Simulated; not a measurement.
Li2S under a change: uniaxial strain ε_zz = +1.00 %

Base system: Li2S in the anti-fluorite structure (space group Fm-3m, No. 225; a = 5.706 Å). Axes: x, y, z lie along the cube axes.

It is then changed as follows: uniaxial strain ε_zz = +1.00 %, all other strain components held at zero, atoms relaxed at fixed cell.

Method: PBE (PAW, no spin-orbit coupling). Settings: 10×10×10 k-points, 0.05 eV Fermi–Dirac smearing.

```tsv
quantity	base	changed	shift
space group	Fm-3m (No. 225)	I4/mmm (No. 139)	–
shortest interatomic distance	247.1 pm	247.9 pm	+0.8 pm
energy relative to the base (free energy F)	0 meV/atom	+0.4 meV/atom	+0.4 meV/atom
pressure (mean of the normal stresses, compression positive)	0.0 kbar	-4.0 kbar	-4.0 kbar
band gap	3.39 eV	3.38 eV	-0.018 eV
gap character	–	indirect, Γ → X	–
smallest direct gap	4.25 eV	4.18 eV	-0.061 eV
electron mass	0.64 mₑ along k, 0.34 mₑ across (at X)	0.63 mₑ along k, 0.34 mₑ across (at X)	–
valence-band top at Γ (three highest levels, from the VBM)	0.00, 0.00, 0.00 eV	0.00, 0.00, -0.03 eV	–
valley order (the lowest conduction-band minima on the path, energy above the VBM, named in the base's zone)	X along ⟨100⟩ 3.39 eV; Γ 4.25 eV	X along [100] 3.38 eV; X along [001] 3.42 eV; Γ 4.18 eV	–
stress (xx, yy, zz, yz, xz, xy; compression positive)	–	(-0.18, -0.18, -0.83, 0.00, 0.00, 0.00) GPa	–
```

Final structure:

```
Li2S
1.0
    0.00000     2.85283     2.88136
    2.85283     0.00000     2.88136
    2.85283     2.85283     0.00000
Li S
2 1
Direct
  0.25000   0.25000   0.25000
  0.75000   0.75000   0.75000
  0.00000   0.00000   0.00000
```

Effective masses come from finite differences of ±0.01 Å⁻¹. Along k means along the line from Γ to the band edge. Stability against distortions was not tested. k-point labels follow each cell's own Brillouin zone.
